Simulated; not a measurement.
## Competing hops of interstitial N in beta Ga2O3, charge state -1

System: interstitial N in beta Ga2O3 (charge state -1). All values below come from PBE, PAW (plane waves to 420 eV).

Settings: 120 host sites, the relaxed PBE lattice, the Γ point alone, smearing 0.01 eV, spin-restricted, no image-charge correction. Energies are static. The charge state is imposed; whether it is stable for some Fermi level was not computed. Sites that were not tried may lie lower.

Barriers: single points on a 2×2×2 k-point mesh shifted by half a step at the bands' geometries (they differ from the bands' own by up to 0.12 eV, and are uncertain by about as much).

| Route | Start site over the lowest site run (eV) | Hop (Å) | Forward barrier (eV) | Backward barrier (eV) | Neighbours at the start | Neighbours at the saddle | Saddle order | Forward, on the band's own sampling (eV) |
|---|---|---|---|---|---|---|---|---|
| a concerted move, in which N travels most | 0.00 | 2.60 | 0.68 | 0.68 | Ga at 1.84, Ga at 1.89; O at 1.40 Å | 2 Ga at 1.99; 2 O at 1.95 Å | first order | 0.80 |
| a concerted move, in which N travels most | 0.00 | 2.11 | 1.07 | 1.07 | Ga at 1.84, Ga at 1.89; O at 1.40 Å | Ga at 1.88, Ga at 2.15, Ga at 2.28; O at 1.94, O at 2.00 Å | inconclusive | 1.01 |

Paths come from CI-NEB runs. Of the routes that converged and passed our checks, the lowest saddle point lies 0.68 eV above the lowest of the sites run (a concerted move, in which N travels most); other sites and other routes may lie lower. In the site run, N is bonded to an O atom at 1.40 Å.
